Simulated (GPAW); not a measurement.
Several settings converged on P (Cm, 4 atoms in the cell)

```yaml
crystal:
  lattice:
    - [1.64672, -5.21380, 0.00000]
    - [1.64672, 5.21380, 0.00000]
    - [0.00000, 0.00000, 4.35810]
  atoms:
    - { symbol: P, position: [0.10170, 0.89830, 0.93087] }
    - { symbol: P, position: [0.39830, 0.60170, 0.41940] }
    - { symbol: P, position: [0.60170, 0.39830, 0.58060] }
    - { symbol: P, position: [0.89830, 0.10170, 0.08060] }
```

Base method: PBE, GPAW PAW datasets PBE (gpaw-data 1.0.1) (plane waves; GPAW).

Base settings: mode = pw; ecut = 550 eV; xc = PBE; kpts = 4 4 3; mesh shift (steps) = 0 0 0; occupations.name = fermi-dirac; occupations.width = 0.05 eV; nbands = -8; convergence.density = 1e-05 e/electron; convergence.bands = -6.

**The width of Fermi-Dirac smearing**

The mesh stays at the base's, so the ladder's end is converged at best in this setting alone.

Only quantities that move along the ladder and can be compared are tabulated.

| occupations.width | free energy less the last step's (meV/atom) | pressure (GPa) | largest difference of a force vector from the last step's (eV/Å) |
|---|---|---|---|
| 1 eV | -520.71 | 6.21 | 0.602 |
| 0.5 eV | -78.65 | 3.47 | 0.179 |
| 0.2 eV | -5.44 | 3.36 | 0.065 |
| 0.1 eV | -0.81 | 3.39 | 0.036 |
| 0.02 eV | 0.00 | 3.37 | 0.000 |

Widest occupations.width that holds the free energy within 5 meV/atom of the last step, with all finer ones: 0.1 eV; the step before is off by 5.4 meV/atom.

Widest occupations.width that holds the pressure within 0.05 GPa of the last step, with all finer ones: 0.2 eV; the step before is off by 0.10 GPa.

Widest occupations.width that holds the forces within 0.02 eV/Å: not settled: the last two steps still differ by 0.036 eV/Å, over half the tolerance, so the ladder does not show it.

**The setting conv density**

Moved along: convergence.energy, convergence.eigenstates.

The mesh stays at the base's, so the ladder's end is converged at best in this setting alone.

Only quantities that move along the ladder and can be compared are tabulated.

| convergence.density | largest difference of a force vector from the last step's (eV/Å) |
|---|---|
| 0.001 e/electron | 0.015 |
| 0.0001 e/electron | 0.008 |
| 1e-05 e/electron | 0.001 |
| 1e-06 e/electron | 0.000 |
| 1e-07 e/electron | 0.000 |

Coarsest convergence.density that holds the forces within 0.005 eV/Å of the last step, with all finer ones: 1e-05 e/electron; the step before is off by 0.008 eV/Å.

On the base run: the starting cell has typed, rounded lattice constants, without a prior relaxation at this level. Its lattice was rescaled by up to half a per cent. One atom was moved a little off its site on purpose. In the base run, with a pressure of about 3 GPa the cell is away from its equilibrium volume at this level.

Left out of this page: 1 run of the series unsound by tests on forces, stress, charge or solver warnings.
